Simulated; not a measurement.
A structure of fcc Cu (0 0 1) on diamond (0 0 1) (film strained to the substrate, faces as cut) off equilibrium:

```
CELL_PARAMETERS angstrom
      2.52547     0.00000    -0.02396
      0.00000     2.52547     0.01189
     -0.88457    -0.29121    25.68145
ATOMIC_POSITIONS crystal
  C  0.91837 0.99228 0.06332
  C  0.40353 0.98839 0.03153
  C  0.45119 0.49988 0.13332
  C  0.93537 0.49588 0.09903
  C  0.98320 0.00597 0.20307
  C  0.46752 0.00285 0.16830
  C  0.51414 0.51195 0.27256
  C  0.99877 0.50872 0.23784
  C  0.04431 0.01794 0.34200
  C  0.52916 0.01476 0.30729
  C  0.57424 0.52335 0.41150
  C  0.05909 0.52060 0.37676
  C  0.10419 0.02741 0.48072
  C  0.58916 0.02573 0.44645
  C  0.63387 0.52939 0.54822
  C  0.11982 0.52901 0.51640
  Cu 0.19107 0.48825 0.68075
  Cu 0.66050 0.02806 0.60717
  Cu 0.26436 0.45170 0.82604
  Cu 0.72575 0.96422 0.75381
  Cu 0.36763 0.48060 0.97248
  Cu 0.80914 0.95597 0.89895
```

Method: PBE (plane waves to 420 eV, PAW). No spin–orbit coupling; the runs are not spin-polarised. Its k-point mesh 12×12×1, Fermi–Dirac width 0.05 eV.

Problem. What forces act on the atoms (eV/Å, in the order given), and what is the pressure?

Solution. 
| atom | Fx | Fy | Fz |
|---|---|---|---|
| C1 | -0.004 | -0.010 | 0.366 |
| C2 | 0.001 | 0.023 | -0.421 |
| C3 | 0.000 | -0.044 | 0.267 |
| C4 | -0.015 | 0.006 | 0.073 |
| C5 | -0.010 | -0.018 | -0.064 |
| C6 | -0.024 | 0.004 | -0.021 |
| C7 | -0.015 | -0.014 | -0.013 |
| C8 | -0.014 | 0.018 | -0.027 |
| C9 | -0.012 | -0.021 | 0.027 |
| C10 | -0.001 | 0.010 | -0.001 |
| C11 | -0.008 | -0.018 | 0.013 |
| C12 | 0.012 | -0.005 | 0.046 |
| C13 | 0.004 | -0.021 | -0.062 |
| C14 | 0.012 | -0.036 | -0.255 |
| C15 | 0.018 | 0.000 | 0.381 |
| C16 | -0.001 | -0.039 | -0.341 |
| Cu17 | 0.017 | 0.071 | 0.119 |
| Cu18 | -0.006 | -0.091 | 0.198 |
| Cu19 | 0.024 | 0.073 | 0.012 |
| Cu20 | 0.018 | 0.039 | -0.013 |
| Cu21 | -0.027 | -0.012 | -0.183 |
| Cu22 | 0.030 | 0.084 | -0.104 |

Pressure: 2.02 GPa.
